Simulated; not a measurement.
A 52-atom cell of W vacancy + W vacancy in bcc W, charge 0, off equilibrium (a trial step of a relaxation that overshot and lies higher in energy than the start). The numbers are results of PBE, PAW (plane waves to 420 eV), not measurements. 4×4×4 shifted k-points, no spin polarisation. The relaxation began from host sites. No random moves were made, so the site's symmetry is held.

```
52
Lattice="9.553 0.000 0.000 0.000 9.553 0.000 0.000 0.000 9.553" Properties=species:S:1:pos:R:3 pbc="T T T"
W      0.076     0.076     3.102
W      1.595     1.595     4.712
W     -0.003    -0.003     6.434
W      1.516     1.516     8.043
W      0.076     3.102     0.076
W      1.595     4.712     1.595
W      0.055     3.054     3.054
W      1.569     4.747     4.747
W      0.016     3.138     6.388
W      1.576     4.757     8.007
W     -0.003     6.434    -0.003
W      1.516     8.043     1.516
W      0.016     6.388     3.138
W      1.576     8.007     4.757
W      0.024     6.398     6.398
W      1.537     8.091     8.091
W      3.102     0.076     0.076
W      4.712     1.595     1.595
W      3.054     0.055     3.054
W      4.747     1.569     4.747
W      3.138     0.016     6.388
W      4.757     1.576     8.007
W      3.054     3.054     0.055
W      4.747     4.747     1.569
W      3.143     3.143     3.143
W      4.754     4.754     4.754
W      3.137     3.137     6.416
W      4.757     4.757     8.015
W      3.138     6.388     0.016
W      4.757     8.007     1.576
W      3.137     6.416     3.137
W      4.757     8.015     4.757
W      3.130     6.388     6.388
W      4.729     8.008     8.008
W      6.434    -0.003    -0.003
W      8.043     1.516     1.516
W      6.388     0.016     3.138
W      8.007     1.576     4.757
W      6.398     0.024     6.398
W      8.091     1.537     8.091
W      6.388     3.138     0.016
W      8.007     4.757     1.576
W      6.416     3.137     3.137
W      8.015     4.757     4.757
W      6.388     3.130     6.388
W      8.008     4.729     8.008
W      6.398     6.398     0.024
W      8.091     8.091     1.537
W      6.388     6.388     3.130
W      8.008     8.008     4.729
W      6.391     6.391     6.391
W      8.002     8.002     8.002
```

Question: Which atoms (counted from 1) feel the largest forces, and how much energy is released from this frame to the end of the relaxation?

Answer: 
| atom | Fx | Fy | Fz | size (eV/Å) |
|---|---|---|---|---|
| W23 | 1.21 | 1.21 | -0.46 | 1.77 |
| W48 | -1.21 | -1.21 | 0.46 | 1.77 |
| W19 | 1.21 | -0.46 | 1.21 | 1.77 |
| W7 | -0.46 | 1.21 | 1.21 | 1.77 |
| W40 | -1.21 | 0.46 | -1.21 | 1.77 |
| W16 | 0.46 | -1.21 | -1.21 | 1.77 |
From this frame to the relaxed structure the energy falls by 1.96 eV. Most of that is the overshoot: from the host sites, relaxation releases only 0.19 eV.
